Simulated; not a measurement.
Band offset of BeTe/ZnS (110) on BeTe by the potential line-up, from a (110) superlattice of 7 layers of BeTe and 7 of ZnS (both in the zinc blende type), in-plane lattice that of BeTe; the cell holds Be7Te7Zn7S7. Offsets are the edge of ZnS less that of BeTe.

Methods: PBE (plane waves to 420 eV, PAW); HSE06 (plane waves to 420 eV, PAW). Geometries and values that name no level are of the first. Spin–orbit coupling is left out; with elements this heavy it can move edges by tenths of an eV. Its k-point mesh 6×4×1, Fermi–Dirac width 0.01 eV. HSE06 ran on meshes of its own (5×4×5); its edges and gaps are taken over the mesh and over extra points off it, mostly where PBE has its edges.

```
quantity (eV)                                         BeTe    ZnS
---------------------------------------------------  -----  -----
valence edge over the bulk's mean potential (HSE06)  0.481  1.194
conduction edge over the same (HSE06)                3.182  3.897
```

In the superlattice the mean electrostatic potential energy in ZnS lies -1.914 eV against that in BeTe (PBE).

**Question.** Work out the offsets and the type of alignment.

**Answer.** Valence: 1.194 − (0.481) + (-1.914) = -1.20 eV. Conduction: 3.897 − (3.182) + (-1.914) = -1.20 eV. The junction is type II (staggered).
